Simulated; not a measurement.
The parent structure is GaN in the zinc blende structure (space group F-43m, No. 216; a = 4.549 Å). Axes: x, y, z lie along the cube axes.

Computed with DFT with PBE, PAW potentials and a 420 eV plane-wave cutoff, without spin-orbit coupling.

For the base:

| Item | Result |
|---|---|
| Electron mass | 0.14 mₑ (at Γ) |
| Pressure | 0.00 GPa |

Modification: tensile biaxial strain of 1.25 % in the plane normal to [111], as in epitaxy on a mismatched substrate; the out-of-plane cell vector and the atoms relax.

### Question
What does the calculation give for the electron mass after the change?

### Answer
The electron mass changes from 0.14 mₑ (at Γ) to 0.13 mₑ (at Γ).

### Question
What does the calculation give for the pressure after the change?

### Answer
The pressure (mean of the normal stresses, compression positive) goes from zero to -3.24 GPa.

The levels and masses belong to the bands next to the band gap. Effective masses come from finite differences of ±0.01 Å⁻¹. No phonon test of stability was made. This is not the structure that GaN has at room temperature and ambient pressure.
